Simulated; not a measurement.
## The (110) surface of bcc Mo, one added row of Mo in 3 (bottom of the slab: a bare face, its two planes held)

All values below come from PBE (plane waves to 420 eV, PAW).

Set-up: 19 atoms, 14.0 Å thick at the start with caps and adatoms (thin: gaps and levels are the slab's own); mesh 14x5x1; 0.1 eV smearing; dipole correction on; 6 atoms held, the rest relaxed; symmetry of the start imposed; no spin, no spin-orbit, no U. It is one candidate, not shown to be the stable structure of the face.

work function of the top face: 3.96 eV
cost: around 40 core-minutes (rough)
